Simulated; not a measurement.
Results of PBEsol-D3(BJ) (PAW) for chalcopyrite LiInTe₂.

Settings: plane-wave cutoff 520 eV, 8×8×8 k mesh, Fermi–Dirac smearing 0.01 eV, scalar-relativistic PAW data made under PBE.

On both sides of the equilibrium volume: at 30.082 Å³/atom the pressure is 0.63 GPa and the direct gap at Γ 1.629 eV; at 31.310 Å³/atom they are -0.57 GPa and 1.541 eV. The fitted bulk modulus is 29.8 GPa.

Problem. Work out the volume deformation potential of this gap and its pressure coefficient, in two ways.

Solution. a_V = dE_g/d ln V = (1.541 − 1.629)/ln(31.310/30.082) = -2.20 eV. Since dP = −B d ln V, dE_g/dP = −a_V/B = 74 meV/GPa. Straight from the pressures: (1.629 − 1.541)/(0.63 − (-0.57)) = 73 meV/GPa. At this level and over this range the gap at Γ widens under pressure.

Spin–orbit coupling is not included; with these elements it can move the gap by several tenths of an eV or more.

Note: the bulk modulus comes from volumes at which shape and atoms were relaxed.
